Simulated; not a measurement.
Start of a relaxation of (Ge)5/(CuI)1 zinc blende (110) superlattice on Ge (the substrate's cell is 0.3 % off cubic on its mesh, so the two in-plane strains differ):

```yaml
crystal:
  lattice:
    - [4.07765, 0.00000, 0.00000]
    - [0.00000, 5.75065, 0.00000]
    - [0.00000, 0.00000, 12.42549]
  atoms:
    - { symbol: Ge, position: [0.00000, 0.00000, 0.00000] }
    - { symbol: Ge, position: [0.50000, 0.25000, 0.00000] }
    - { symbol: Ge, position: [0.50000, 0.50000, 0.16408] }
    - { symbol: Ge, position: [0.00000, 0.75000, 0.16408] }
    - { symbol: Ge, position: [0.00000, 0.00000, 0.32817] }
    - { symbol: Ge, position: [0.50000, 0.25000, 0.32817] }
    - { symbol: Ge, position: [0.50000, 0.50000, 0.49225] }
    - { symbol: Ge, position: [0.00000, 0.75000, 0.49225] }
    - { symbol: Ge, position: [0.00000, 0.00000, 0.65634] }
    - { symbol: Ge, position: [0.50000, 0.25000, 0.65634] }
    - { symbol: Cu, position: [0.50000, 0.50000, 0.82817] }
    - { symbol: I, position: [0.00000, 0.75000, 0.82817] }
```

Calculation: PBE (plane waves to 420 eV, PAW). Spin–orbit coupling is left out. Its k-point mesh 8×6×3, Fermi–Dirac width 0.01 eV.

Held fixed: cell quantities a, b, angles; free forces relaxed under 0.02 eV/Å.

### Question
What does it relax into, and how much energy is released?

### Answer
The energy falls by 1.138 eV, and the end has space group Pmm2, which the start had and the run cannot lower.

```yaml
crystal:
  lattice:
    - [4.07765, 0.00000, 0.00000]
    - [0.00000, 5.75065, 0.00000]
    - [0.00000, 0.00000, 12.66544]
  atoms:
    - { symbol: Ge, position: [0.00000, 0.03116, 0.02492] }
    - { symbol: Ge, position: [0.50000, 0.26878, 0.99063] }
    - { symbol: Ge, position: [0.50000, 0.48241, 0.16412] }
    - { symbol: Ge, position: [0.00000, 0.73360, 0.16801] }
    - { symbol: Ge, position: [0.00000, 0.99084, 0.32817] }
    - { symbol: Ge, position: [0.50000, 0.24196, 0.32817] }
    - { symbol: Ge, position: [0.50000, 0.48241, 0.49222] }
    - { symbol: Ge, position: [0.00000, 0.73360, 0.48833] }
    - { symbol: Ge, position: [0.00000, 0.03116, 0.63141] }
    - { symbol: Ge, position: [0.50000, 0.26878, 0.66570] }
    - { symbol: Cu, position: [0.50000, 0.46823, 0.82817] }
    - { symbol: I, position: [0.00000, 0.76705, 0.82817] }
```
